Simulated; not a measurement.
# wurtzite ZnS (P6_3mc) under hydrostatic pressure

Cell and atoms are relaxed with PBEsol to each stress (compression positive); bands and masses by PBEsol with spin-orbit coupling, rigid bands (plane waves, PAW).

```cif
data_S2Zn2
_chemical_formula_sum 'Zn2 S2'
_space_group_name_H-M_alt 'P63mc'
_space_group_IT_number 186
_space_group_name_Hall 'P 6c -2c'
_cell_length_a 3.78211
_cell_length_b 3.78211
_cell_length_c 6.20778
_cell_angle_alpha 90.000
_cell_angle_beta 90.000
_cell_angle_gamma 120.000
loop_
_atom_site_label
_atom_site_type_symbol
_atom_site_symmetry_multiplicity
_atom_site_Wyckoff_symbol
_atom_site_fract_x
_atom_site_fract_y
_atom_site_fract_z
_atom_site_occupancy
Zn1 Zn 2 b 0.33333 0.66667 0.00041 1
S1 S 2 b 0.33333 0.66667 0.37459 1
```

| stress (GPa) | ln(V/V₀) (%) | gap (eV) | mean mₑ* |
|---|---|---|---|
| -2.00 | 2.71 | 2.019 | 0.177 |
| 0 | 0 | 2.136 | 0.182 |
| 2.00 | -2.42 | 2.241 | 0.187 |
| 5.00 | -5.63 | 2.381 | 0.193 |
| 10.00 | -10.18 | 2.580 | 0.20 |

 Masses are conductivity masses at 300 K in electron masses, harmonic means over x, y and z.

Task: Estimate the bulk modulus from the two loads next to zero.

Result: B ≈ −Δp/Δln V = 4.00 GPa/5.13 % = 78 GPa (PBEsol), a mean over this interval.

Task: How fast does the gap move on either side of zero load?

Result: Under tension, (2.019 − 2.136) eV over -2.00 GPa = 58 meV/GPa, or about -4.3 eV per unit ln V; under compression, (2.241 − 2.136) eV over 2.00 GPa = 52 meV/GPa, or about -4.3 eV per unit ln V. The two slopes part by 6 meV/GPa, and the gap rises still more slowly per GPa at the higher loads. Per unit ln V the two sides agree, so the difference comes mainly from the crystal growing stiffer under compression.

Masses are those of dilute carriers in rigid bands with one relaxation time, without polarons. Third decimals of gaps are kept for the arithmetic. Every relaxation keeps the wurtzite phase (space group P6_3mc under this load), so a transition, a distortion that breaks the symmetry or fracture can't show.

ZnS (P6_3mc) is not the form stable at room temperature and pressure; it is a metastable, high-pressure, high- or low-temperature or hypothetical form.
